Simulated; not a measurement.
# A computed series for MgTe: response to strain

Take MgTe in the wurtzite structure (space group P6_3mc, No. 186) as the base.

```
CELL_PARAMETERS angstrom
      4.56143     0.00000     0.00000
     -2.28071     3.95031     0.00000
      0.00000     0.00000     7.41192
ATOMIC_POSITIONS crystal
  Mg 0.33333 0.66667 0.99959
  Mg 0.66667 0.33333 0.49959
  Te 0.33333 0.66667 0.37641
  Te 0.66667 0.33333 0.87641
```

Cartesian axes are those of the cell as printed.

Strains are applied to the cell and any free atomic positions relax.

Computed with DFT with PBEsol, PAW potentials and a 420 eV plane-wave cutoff, no SOC.

Notes on the quantities. energy relative to the base: free energy F.

```json
[
 {"case": "base", "band gap": "2.39 eV", "energy relative to the base": "0 meV/atom", "electron mass": "0.15 mₑ along c, 0.17 mₑ across (at Γ)"},
 {"case": "tensor shear ε_xz = +2.00 %", "band gap": "2.30 eV", "energy relative to the base": "+1.6 meV/atom", "electron mass": "0.15 mₑ along z, 0.17 mₑ across (at Γ)"},
 {"case": "tensor shear ε_xz = +1.33 %", "band gap": "2.34 eV", "energy relative to the base": "+0.7 meV/atom", "electron mass": "0.15 mₑ along z, 0.17 mₑ across (at Γ)"},
 {"case": "tensor shear ε_xz = +0.33 %", "band gap": "2.38 eV", "energy relative to the base": "0.0 meV/atom", "electron mass": "0.15 mₑ along z, 0.17 mₑ across (at Γ)"},
 {"case": "tensor shear ε_xz = +1.00 %", "band gap": "2.35 eV", "energy relative to the base": "+0.4 meV/atom", "electron mass": "0.15 mₑ along z, 0.17 mₑ across (at Γ)"},
 {"case": "tensor shear ε_xz = +1.67 %", "band gap": "2.32 eV", "energy relative to the base": "+1.1 meV/atom", "electron mass": "0.15 mₑ along z, 0.17 mₑ across (at Γ)"},
 {"case": "tensor shear ε_xz = +0.67 %", "band gap": "2.37 eV", "energy relative to the base": "+0.2 meV/atom", "electron mass": "0.15 mₑ along z, 0.17 mₑ across (at Γ)"}
]
```

With Te present, leaving out spin-orbit coupling can change the band edges. Effective masses come from finite differences of ±0.01 Å⁻¹. Stability against distortions was not tested.
